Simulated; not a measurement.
Results of r²SCAN (PAW) for PbI₂ (P3m1, No. 156, 30 atoms in the cell; start mp-580202).

Run with plane-wave cutoff 560 eV, 6×6×1 k mesh (along the axes of the cell as run), Fermi–Dirac smearing 0.01 eV, scalar-relativistic PAW data made under PBE.

Cell (relaxed at this level):

```yaml
crystal:
  lattice:
    - [4.62674, 0.00000, 0.00000]
    - [-2.31337, 4.00687, 0.00000]
    - [0.00000, 0.00000, 73.19497]
  atoms:
    - { symbol: Pb, position: [0.00000, 0.00000, 0.82670] }
    - { symbol: Pb, position: [0.33333, 0.66667, 0.32666] }
    - { symbol: Pb, position: [0.33333, 0.66667, 0.52667] }
    - { symbol: Pb, position: [0.33333, 0.66667, 0.12667] }
    - { symbol: Pb, position: [0.00000, 0.00000, 0.92665] }
    - { symbol: Pb, position: [0.33333, 0.66667, 0.42667] }
    - { symbol: Pb, position: [0.33333, 0.66667, 0.72664] }
    - { symbol: Pb, position: [0.33333, 0.66667, 0.22666] }
    - { symbol: Pb, position: [0.33333, 0.66667, 0.02671] }
    - { symbol: Pb, position: [0.33333, 0.66667, 0.62665] }
    - { symbol: I, position: [0.00000, 0.00000, 0.10122] }
    - { symbol: I, position: [0.33333, 0.66667, 0.90119] }
    - { symbol: I, position: [0.00000, 0.00000, 0.60121] }
    - { symbol: I, position: [0.66667, 0.33333, 0.85215] }
    - { symbol: I, position: [0.00000, 0.00000, 0.30121] }
    - { symbol: I, position: [0.00000, 0.00000, 0.20121] }
    - { symbol: I, position: [0.00000, 0.00000, 0.40122] }
    - { symbol: I, position: [0.66667, 0.33333, 0.15211] }
    - { symbol: I, position: [0.66667, 0.33333, 0.35211] }
    - { symbol: I, position: [0.33333, 0.66667, 0.80126] }
    - { symbol: I, position: [0.00000, 0.00000, 0.00126] }
    - { symbol: I, position: [0.66667, 0.33333, 0.55212] }
    - { symbol: I, position: [0.66667, 0.33333, 0.05216] }
    - { symbol: I, position: [0.66667, 0.33333, 0.65210] }
    - { symbol: I, position: [0.66667, 0.33333, 0.75207] }
    - { symbol: I, position: [0.66667, 0.33333, 0.95208] }
    - { symbol: I, position: [0.66667, 0.33333, 0.25210] }
    - { symbol: I, position: [0.00000, 0.00000, 0.50122] }
    - { symbol: I, position: [0.00000, 0.00000, 0.70118] }
    - { symbol: I, position: [0.66667, 0.33333, 0.45211] }
```

Task: Give the computed band gap.

Result: 
band gap: 2.77 eV (on the SCF k mesh)

Note: the relaxation could not lower the start's symmetry, so the cell can be a saddle point above a distorted one.

Spin–orbit coupling is not included; with these elements it can move the gap by several tenths of an eV or more.

Static lattice: no zero-point or thermal effects.

A start named mp-… is a Materials Project structure, which need not be a measured phase.

The program is a first-principles code.
